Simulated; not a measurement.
End structure of Au on the 1x1 (0001) surface of corundum (cut with top plane Al), one in a 1x1 cell, started at the site 'bridge O-O (span 2.6 Å)':

Host crystal: corundum, with a band gap (PBE, scalar-relativistic without spin-orbit coupling).

```
CELL_PARAMETERS angstrom
      4.80875     0.00000     0.00000
     -2.40438     4.16450     0.00000
      0.00000     0.00000    27.50000
ATOMIC_POSITIONS crystal
  Al 0.66667 0.33333 0.37743
  O  0.65631 0.68187 0.38078
  O  0.31813 0.97443 0.38078
  O  0.02557 0.34369 0.38078
  Al 0.00000 0.00000 0.41229
  Al 0.33333 0.66667 0.42276
  O  0.31288 0.31024 0.45957
  O  0.99736 0.68712 0.45957
  O  0.68976 0.00264 0.45957
  Al 0.66728 0.33354 0.49201
  Al 0.99936 0.00017 0.50816
  O  0.97465 0.33371 0.54011
  O  0.66605 0.64281 0.54020
  O  0.35416 0.02067 0.54007
  Al 0.33403 0.66553 0.57602
  Al 0.65690 0.32726 0.58673
  O  0.63850 0.99017 0.61925
  O  0.34043 0.35677 0.61855
  O  0.00372 0.65534 0.61841
  Al 0.99510 0.00584 0.63303
  Au 0.05269 0.74148 0.70873
```

Slab: 21 atoms, 6.7 Å thick at the start under the adsorbate (thin: gaps and levels are the slab's own); k 6x6x1, smearing 0.01 eV, dipole-corrected; 9 atoms held, the rest relaxed; no symmetry held; spin-polarised, no spin-orbit, no U, no dispersion correction. The slab shows no gap over 0.04 eV on its mesh. The starting moment vanished. At the end it is bonded to Al. In PBE it is, or lies within 0.03 eV of, the lowest of the starts that converged.

A negative adsorption energy means that the adsorbate is more stable on the surface than in its reference.

Question: Estimate the work function of the top face that the program with PBE returns for this input.

Answer: 5.36 eV

Question: Give the change of the step from the bottom to the top vacuum level, against the clean slab at the level PBE.

Answer: -0.39 eV

Question: What is the computed adsorption energy against an atom of fcc Au (PBE)?

Answer: 2.32 eV
